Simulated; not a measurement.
The reference is BN (space group P6_3/mmc, No. 194; layered, stacked along the Cartesian z axis).

```
BN
1.0
    2.50046     0.00000     0.00000
   -1.25023     2.16546     0.00000
    0.00000     0.00000     6.41169
B N
2 2
Direct
  0.66667   0.33333   0.25000
  0.33333   0.66667   0.75000
  0.33333   0.66667   0.25000
  0.66667   0.33333   0.75000
```

Cartesian axes are those of the cell as printed.

Calculations: PBEsol-D3(BJ), scalar-relativistic without spin-orbit coupling.

Base values:

| Property | Value |
|---|---|
| Band gap | 4.08 eV |
| Shortest interatomic distance | 2.728 bohr |
| Gap character | indirect, near K → M |

Now apply this change: tensile biaxial strain of 1.80 % in the plane normal to [001], as in epitaxy on a mismatched substrate; the out-of-plane cell vector and the atoms relax.

Question: Predict the new in-plane stress, band gap, shortest interatomic distance and out-of-plane strain.

Answer: The mean in-plane stress (compression positive) is -18.6 GPa; the band gap drops by 0.09 eV (4.08 eV → 3.99 eV); the shortest interatomic distance increases by 0.049 bohr, from 2.728 bohr to 2.777 bohr; the out-of-plane strain amounts to -0.22 %. The gap stays indirect, from near K to M.

Whether these cells are dynamically stable was not tested.
